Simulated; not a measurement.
# Al2O3: C on a O site, symmetric start

Start from a 20-atom supercell of Al$_{2}$O$_{3}$ in the corundum structure (space group R-3c, No. 167; a = 4.809 Å, c = 13.124 Å (hexagonal axes)) at its relaxed geometry.

The change: one O atom is replaced by C, atoms relaxed at fixed cell.

The values are results of PBE (plane waves to 420 eV, PAW, without spin-orbit coupling), not measurements. Γ-centred 5×4×5 mesh, Fermi–Dirac width 0.01 eV.

The gap of the supercell drops by 5.75 eV to 0.10 eV and the total moment of the cell is 2.0 μB. The largest displacement of a host atom from its site in the perfect cell is 0.11 Å and the mean distance from the defect site to its nearest host atoms increases by 0.04 Å to 1.91 Å.

Final structure:

```
CELL_PARAMETERS angstrom
      4.80882     0.00000     0.00000
      0.00000     5.55275     4.37463
      0.00000    -2.77638     4.37463
ATOMIC_POSITIONS crystal
  Al 0.99862 0.34898 0.70696
  Al 0.49343 0.85149 0.21128
  Al 0.99862 0.15102 0.29304
  Al 0.49343 0.64851 0.78872
  Al 0.99829 0.63884 0.31320
  Al 0.50070 0.14709 0.79586
  Al 0.99829 0.86116 0.68680
  Al 0.50070 0.35291 0.20414
  C  0.82816 0.75000 0.00000
  O  0.30729 0.25000 0.50000
  O  0.84558 0.39807 0.35098
  O  0.34944 0.90390 0.84604
  O  0.34944 0.59610 0.15396
  O  0.84558 0.10193 0.64902
  O  0.19373 0.25000 0.00000
  O  0.68641 0.75000 0.50000
  O  0.15349 0.59286 0.64901
  O  0.65266 0.09631 0.15168
  O  0.65266 0.40369 0.84832
  O  0.15349 0.90714 0.35099
```

The magnetic state is the one reached from the starting moments; the real material's order can differ, and small cells can't hold many antiferromagnetic ones. The cell is small, so the values are those of an ordered compound at a high defect concentration; dilute-limit values will differ. The defect started on the symmetric site and kept its symmetry, so it may sit on a saddle. The defect cell is spin-polarised and ends with 2.0 μB.

The program is a first-principles code.
